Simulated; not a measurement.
# A computed series for Ba: response to strain

Take Ba in the bcc (W type) structure (space group Im-3m, No. 229; relaxed with 0.1 eV smearing) as the base.

```xyz
1
Lattice="-2.4409 2.4409 2.4409 2.4409 -2.4409 2.4409 2.4409 2.4409 -2.4409" Properties=species:S:1:pos:R:3 pbc="T T T"
Ba     0.0000     0.0000     0.0000
```

Cartesian axes are those of the cell as printed.

Strains are applied to the cell and any free atomic positions relax.

All numbers come from PBEsol, PAW, 420 eV (no SOC).

Notes on the quantities. energy relative to the base: free energy F.

| change | energy relative to the base | volume per atom |
|---|---|---|
| base | 0 meV/atom | 58.17 Å³ |
| tensor shear ε_xy = +1.43 % | +1.7 meV/atom | 58.16 Å³ |
| tensor shear ε_xy = +0.29 % | +0.1 meV/atom | 58.17 Å³ |
| tensor shear ε_xy = +1.14 % | +1.1 meV/atom | 58.17 Å³ |
| tensor shear ε_xy = +1.71 % | +2.4 meV/atom | 58.16 Å³ |
| tensor shear ε_xy = +0.57 % | +0.3 meV/atom | 58.17 Å³ |
| tensor shear ε_xy = +2.00 % | +3.2 meV/atom | 58.15 Å³ |
| tensor shear ε_xy = +0.86 % | +0.6 meV/atom | 58.17 Å³ |

Whether these cells are dynamically stable was not tested.
